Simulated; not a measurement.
H on the (100) surface of silicon (p(2x2) alternately buckled dimers; a constructed slab, bottom: dihydride, held), one in a cell of 60 Å², started at the site 'top Si #2'

Method: r2SCAN, at the PBE geometry and the start's symmetry (plane waves to 500 eV, PAW).

Set-up: 41 atoms, 10.6 Å thick at the start with caps and adatoms under the adsorbate (thin: gaps and levels are the slab's own); mesh 3x3x1; 0.01 eV smearing; dipole correction on; single point; on the structure that PBE left under its start's symmetry; spin-polarised, ending with about 1.0 μB a cell; orders that need a larger cell were not tried, no spin-orbit, no U, no dispersion correction. The program's check for a lower electronic state was not made. At the end it is bonded to Si. In PBE it is, or lies within 0.03 eV of, the lowest of the starts that converged; the order may differ at this level.

```
Quantity                                                                                                                                                          Result
--------------------------------------------------------------------------------------  --------------------------------------------------------------------------------
adsorption energy against ½ H2(g) at the same level                                                                                                             -0.97 eV
change of the step from the bottom to the top vacuum level, against the clean slab                                                                              -0.14 eV
height of the binding atom over the mean of the host atoms within 0.3 Å of the top one                                                                           1.352 Å
magnetic moment of the cell                                                                                                                                      1.00 μB
nearest host atoms of the binding atom                                                                                          Si at 1.50 Å, Si at 3.23 Å, Si at 3.27 Å
caution                                                                                 the clean host was not checked against rearrangement in a larger or rattled cell
note                                                                                                     in the relaxation the adsorbate left its starting site by 0.9 Å
cost                                                                                                                              about 15 core-minutes (a rough figure)
```

A negative adsorption energy means that the adsorbate is more stable on the surface than in its reference.
